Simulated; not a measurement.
Starting structure for Cu on the 1x1 (110) surface of bcc Mo, one in a 2x2 cell, started at the site 'hollow Mo-Mo-Mo'.

```
CELL_PARAMETERS angstrom
      5.47470     0.00000     0.00000
     -1.82490     5.16159     0.00000
      0.00000     0.00000    26.00000
ATOMIC_POSITIONS crystal
  Mo 0.25000 0.25000 0.37429
  Mo 0.25000 0.75000 0.37429
  Mo 0.75000 0.25000 0.37429
  Mo 0.75000 0.75000 0.37429
  Mo 0.00000 0.00000 0.45665
  Mo 0.00000 0.50000 0.45665
  Mo 0.50000 0.00000 0.45665
  Mo 0.50000 0.50000 0.45665
  Mo 0.25000 0.25000 0.54335
  Mo 0.25000 0.75000 0.54335
  Mo 0.75000 0.25000 0.54335
  Mo 0.75000 0.75000 0.54335
  Mo 0.00000 0.00000 0.62571
  Mo 0.00000 0.50000 0.62571
  Mo 0.50000 0.00000 0.62571
  Mo 0.50000 0.50000 0.62571
  Cu 0.18750 0.31250 0.71879
```

Calculation: PBE (plane waves to 420 eV, PAW).

Model: 17-atom slab, 6.5 Å thick at the start under the adsorbate (thin: gaps and levels are the slab's own), 6x6x1 mesh, Fermi-Dirac 0.1 eV, dipole correction, 8 atoms held, the rest relaxed; symmetry of the start imposed; no spin, no spin-orbit, no U, no dispersion correction. Held atoms (counted from 1): 1, 2, 3, 4, 5, 6, 7, 8.

Question: Which atoms move most when this structure relaxes, how far, and what energy is gained?

Answer: the energy falls by 0.51 eV. At the end it is bonded to 4 Mo. In PBE it is, or lies within 0.03 eV of, the lowest of the starts that converged. Moves over a fifth of the largest (Å, atoms counted from 1):

```tsv
atom	Δx	Δy	Δz
Cu17	0.45	-0.32	-0.50
```

Path of the relaxation:

```
step  E − E_final (eV)  largest force component (eV/Å)
----  ----------------  ------------------------------
1                0.512                           1.631
2                0.172                           1.081
3                0.047                           0.224
4                0.030                           0.331
5                0.004                           0.067
6                0.002                           0.057
7                0.000                           0.006
8                0.000                           0.005
```
